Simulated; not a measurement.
System: ScAg (model structure, started from the tetragonal CuAu type and now almost the cubic CsCl type: Pm-3m, No. 221, at a loose tolerance, P4/mmm at the log's tight one; 2 atoms in the cell). Method: PBEsol (PAW).

Excerpt of the program's output:

```
WARN output.stress: scf.convergence.dr2_threshold = 1e-7 eV (the SCF's general default) is looser than the 2e-10 eV advised for a printed stress (1e-10 eV for …
Relaxation: its limit of steps is 80 (relax.max_steps)
Crystal: 2 atoms, lattice volume = 37.928 Å³
Basis set: ecut = 520 eV, 1021 PW (Γ), exchange–correlation on 50×50×50 points (8 copies of the dense FFT grid, shifted against one another)
Bands: 19, of which v1, the nominal top of the filled ones, is band 15 counted from 1 (14 counted from 0)
Symmetry: 16 space group operations
Space group: P4/mmm (ITA 123), of the structure as read, at distance tolerance 3.4e-5 Å
k-points: 440 of 4536
Functional: x = pbesol(κ = 0.804, μ = 0.12345679012345678), c = pbesol(β = 0.046)
SCF iter   1: F=—  HF=-9634.240889 eV  |F-HF|=—  |Δ(HF+E_count)|=         —  Δρ=9.03e-3  dr2=3.21e-2
SCF iter   2: F=—  HF=-9634.233105 eV  |F-HF|=—  |Δ(HF+E_count)|=   7.78e-3  Δρ=3.99e-3  dr2=7.84e-3
  ...
SCF iter   5: F=—  HF=-9634.230554 eV  |F-HF|=—  |Δ(HF+E_count)|=   6.41e-5  Δρ=6.28e-5  dr2=8.74e-7
SCF iter   6: F=-9634.230554 eV  HF=-9634.230554 eV  |F-HF|=1.41e-8  |Δ(HF+E_count)|=   2.32e-9  Δρ=9.66e-6  dr2=2.20e-8
SCF 1 converged in 6 iterations: F = -9634.230554 eV  dr2 = 2.20e-8
SCF converged after 6 iterations
Free energy (F): -9634.230554 eV
Internal energy: -9634.216614 eV  (E = F + TS)
E sigma→0 (E₀):  -9634.223584 eV
Fermi energy:    14.352063 eV
--- Stress (GPa, compression-positive) ---
        1.945860       0.000000       0.000000
        0.000000       1.945860       0.000000
        0.000000       0.000000       1.931647
  P = ⅓ Tr σ = 1.9411 GPa (19.411 kbar)
```

Write an input file that could have produced this run (the log leaves some choices open).

One answer among several that fit: 
Input:
```yaml
crystal:
  lattice:
    - [3.3600495051, 0.0, 0.0]
    - [0.0, 3.3600495051, 0.0]
    - [0.0, 0.0, 3.3594099889]
  atoms:
    - { symbol: Sc, position: [0.5, 0.5, 0.5] }
    - { symbol: Ag, position: [0.0, 0.0, 0.0] }
basis:
  ecutwfc: 520
  ecutrho_ratio: 4
  xc_grid: 2
kpoints:
  mp_grid: { grid: [18, 18, 14] }
hamiltonian:
  xc: pbesol
  dispersion: none
  pseudopotentials: { kind: paw }
scf:
  occupations: { method: fermi_dirac, width: 0.05 }
output:
  forces: true
  stress: true
  eigenvalues: true
relax:
  f_tol: 0.004
  escape_saddle: false
  max_steps: 80
```

The cell is one volume of an energy–volume scan, off the minimum.

The PAW data were made under PBE.

A model structure was made by putting elements into a prototype or built by hand; here it ended with the formula and space group of a phase in our tables.

The program is a first-principles code.
